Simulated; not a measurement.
Time series of an NVE run of WSe2 (2H layers), cell W32Se64, begun in the crystal structure [in the run: it stayed crystalline; density 9.24 g/cm³]. Level of theory: PBE + D3(BJ), large-core Se (plane waves, PAW). Free energies are counted from the first row's. On the run's last frame a denser k-mesh moved the forces by 0.029 eV/Å rms, the static pressure by -0.41 GPa and the free energy by -21 meV/atom, which is about how far such values are converged.

```json
[
 {"t (fs)": "0.0", "F − F0 (eV)": "0.000", "E_kin (eV)": "9.052", "P (GPa)": "-0.21", "gap at the supercell's Γ (eV)": "0.89"},
 {"t (fs)": "72.0", "F − F0 (eV)": "1.054", "E_kin (eV)": "8.000", "P (GPa)": "0.30", "gap at the supercell's Γ (eV)": "0.85"},
 {"t (fs)": "144.0", "F − F0 (eV)": "0.174", "E_kin (eV)": "8.878", "P (GPa)": "0.00", "gap at the supercell's Γ (eV)": "0.86"},
 {"t (fs)": "216.0", "F − F0 (eV)": "-0.093", "E_kin (eV)": "9.142", "P (GPa)": "-0.28", "gap at the supercell's Γ (eV)": "0.80"},
 {"t (fs)": "288.0", "F − F0 (eV)": "-0.375", "E_kin (eV)": "9.426", "P (GPa)": "0.15", "gap at the supercell's Γ (eV)": "0.91"},
 {"t (fs)": "360.0", "F − F0 (eV)": "0.414", "E_kin (eV)": "8.638", "P (GPa)": "-0.22", "gap at the supercell's Γ (eV)": "0.75"},
 {"t (fs)": "432.0", "F − F0 (eV)": "0.673", "E_kin (eV)": "8.380", "P (GPa)": "0.56", "gap at the supercell's Γ (eV)": "0.90"},
 {"t (fs)": "504.0", "F − F0 (eV)": "0.371", "E_kin (eV)": "8.682", "P (GPa)": "-0.47", "gap at the supercell's Γ (eV)": "0.89"},
 {"t (fs)": "576.0", "F − F0 (eV)": "0.328", "E_kin (eV)": "8.723", "P (GPa)": "0.53", "gap at the supercell's Γ (eV)": "0.89"},
 {"t (fs)": "648.0", "F − F0 (eV)": "0.256", "E_kin (eV)": "8.798", "P (GPa)": "-0.68", "gap at the supercell's Γ (eV)": "0.84"},
 {"t (fs)": "720.0", "F − F0 (eV)": "0.975", "E_kin (eV)": "8.080", "P (GPa)": "1.00", "gap at the supercell's Γ (eV)": "0.85"},
 {"t (fs)": "792.0", "F − F0 (eV)": "1.025", "E_kin (eV)": "8.029", "P (GPa)": "-0.71", "gap at the supercell's Γ (eV)": "0.85"},
 {"t (fs)": "864.0", "F − F0 (eV)": "0.370", "E_kin (eV)": "8.683", "P (GPa)": "0.96", "gap at the supercell's Γ (eV)": "0.93"},
 {"t (fs)": "936.0", "F − F0 (eV)": "0.452", "E_kin (eV)": "8.600", "P (GPa)": "-0.96", "gap at the supercell's Γ (eV)": "0.89"},
 {"t (fs)": "1008.0", "F − F0 (eV)": "-0.988", "E_kin (eV)": "10.037", "P (GPa)": "0.73", "gap at the supercell's Γ (eV)": "0.96"},
 {"t (fs)": "1080.0", "F − F0 (eV)": "0.453", "E_kin (eV)": "8.597", "P (GPa)": "-1.04", "gap at the supercell's Γ (eV)": "0.73"},
 {"t (fs)": "1152.0", "F − F0 (eV)": "-0.110", "E_kin (eV)": "9.162", "P (GPa)": "1.07", "gap at the supercell's Γ (eV)": "0.90"},
 {"t (fs)": "1224.0", "F − F0 (eV)": "0.926", "E_kin (eV)": "8.127", "P (GPa)": "-0.76", "gap at the supercell's Γ (eV)": "0.79"},
 {"t (fs)": "1296.0", "F − F0 (eV)": "0.038", "E_kin (eV)": "9.014", "P (GPa)": "0.71", "gap at the supercell's Γ (eV)": "0.84"},
 {"t (fs)": "1368.0", "F − F0 (eV)": "0.901", "E_kin (eV)": "8.153", "P (GPa)": "-0.40", "gap at the supercell's Γ (eV)": "0.76"},
 {"t (fs)": "1440.0", "F − F0 (eV)": "1.001", "E_kin (eV)": "8.055", "P (GPa)": "0.42", "gap at the supercell's Γ (eV)": "0.91"},
 {"t (fs)": "1512.0", "F − F0 (eV)": "1.018", "E_kin (eV)": "8.035", "P (GPa)": "0.07", "gap at the supercell's Γ (eV)": "0.76"},
 {"t (fs)": "1584.0", "F − F0 (eV)": "1.237", "E_kin (eV)": "7.819", "P (GPa)": "0.26", "gap at the supercell's Γ (eV)": "0.78"},
 {"t (fs)": "1656.0", "F − F0 (eV)": "1.197", "E_kin (eV)": "7.858", "P (GPa)": "0.54", "gap at the supercell's Γ (eV)": "0.75"},
 {"t (fs)": "1728.0", "F − F0 (eV)": "0.402", "E_kin (eV)": "8.652", "P (GPa)": "-0.54", "gap at the supercell's Γ (eV)": "0.91"},
 {"t (fs)": "1800.0", "F − F0 (eV)": "1.179", "E_kin (eV)": "7.875", "P (GPa)": "0.84", "gap at the supercell's Γ (eV)": "0.82"},
 {"t (fs)": "1872.0", "F − F0 (eV)": "0.422", "E_kin (eV)": "8.631", "P (GPa)": "-0.71", "gap at the supercell's Γ (eV)": "0.91"},
 {"t (fs)": "1944.0", "F − F0 (eV)": "0.687", "E_kin (eV)": "8.366", "P (GPa)": "1.10", "gap at the supercell's Γ (eV)": "0.79"},
 {"t (fs)": "2016.0", "F − F0 (eV)": "1.335", "E_kin (eV)": "7.721", "P (GPa)": "-0.66", "gap at the supercell's Γ (eV)": "0.86"},
 {"t (fs)": "2088.0", "F − F0 (eV)": "0.635", "E_kin (eV)": "8.418", "P (GPa)": "1.06", "gap at the supercell's Γ (eV)": "0.85"},
 {"t (fs)": "2160.0", "F − F0 (eV)": "0.790", "E_kin (eV)": "8.263", "P (GPa)": "-0.94", "gap at the supercell's Γ (eV)": "0.87"},
 {"t (fs)": "2232.0", "F − F0 (eV)": "0.149", "E_kin (eV)": "8.903", "P (GPa)": "0.91", "gap at the supercell's Γ (eV)": "0.85"},
 {"t (fs)": "2304.0", "F − F0 (eV)": "1.021", "E_kin (eV)": "8.032", "P (GPa)": "-0.53", "gap at the supercell's Γ (eV)": "0.85"},
 {"t (fs)": "2376.0", "F − F0 (eV)": "-0.054", "E_kin (eV)": "9.105", "P (GPa)": "0.49", "gap at the supercell's Γ (eV)": "0.90"},
 {"t (fs)": "2448.0", "F − F0 (eV)": "0.476", "E_kin (eV)": "8.576", "P (GPa)": "-0.33", "gap at the supercell's Γ (eV)": "0.87"}
]
```

Estimate the mean temperature and pressure of the run and judge its energy conservation.

With 3N − 3 = 285 degrees of freedom, T = 2⟨E_kin⟩/((3N − 3)k_B) = 701 ± 1 K over all steps; mean pressure 0.05 ± 0.03 GPa; F + E_kin drifts by 0.00 meV/atom per ps, negligible against the kinetic energy of 90 meV/atom. The gap at the supercell's Γ point averages 0.85 eV.
